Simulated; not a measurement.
**CrCuO2, element substitutions**

Start from CrCuO₂ (space group R-3m, No. 166; ferromagnetic).

```xyz
4
Lattice="1.4819 0.8556 5.6401 -1.4819 0.8556 5.6401 0.0000 -1.7111 5.6401" Properties=species:S:1:pos:R:3 pbc="T T T"
Cu     0.0000     0.0000     0.0000
Cr     0.0000     0.0000     8.4602
O      0.0000     0.0000     1.8295
O      0.0000     0.0000    15.0910
```

Each row replaces one element on all its sites; cell and atoms are relaxed.

Method: PBEsol (plane waves to 420 eV, PAW, no SOC).

```
change   band gap     density  c/a ratio
-------  --------  ----------  ---------
base      0.92 eV  5.71 g/cm³      5.709
O → F        zero  3.96 g/cm³      7.431
Cu → V       zero  5.18 g/cm³      6.062
Cu → Ag   0.28 eV  6.80 g/cm³      6.222
```

Stability against distortions was not tested. As relaxed here, CrCuF2 and VCrO2 are hypothetical phases. For Cu → V, the V moment was started parallel to that of Cr but ended antiparallel to it; another magnetic solution may exist. No Hubbard U is applied and the magnetic state is the run's own (CrCuF2 ferromagnetic; CrCuO2 ferromagnetic; VCrO2 ferrimagnetic; CrAgO2 ferromagnetic); other magnetic orders, which need larger cells, were not tried and can change the gap. A gap here joins edges of opposite spin (a spin-flip gap). CrCuF2 changed shape or symmetry markedly on relaxing and may have left the parent's structure type. A zero or small gap of CrAgO2 can be the functional's error rather than a property of the material.

The program is a quantum-chemistry and plane-wave code.
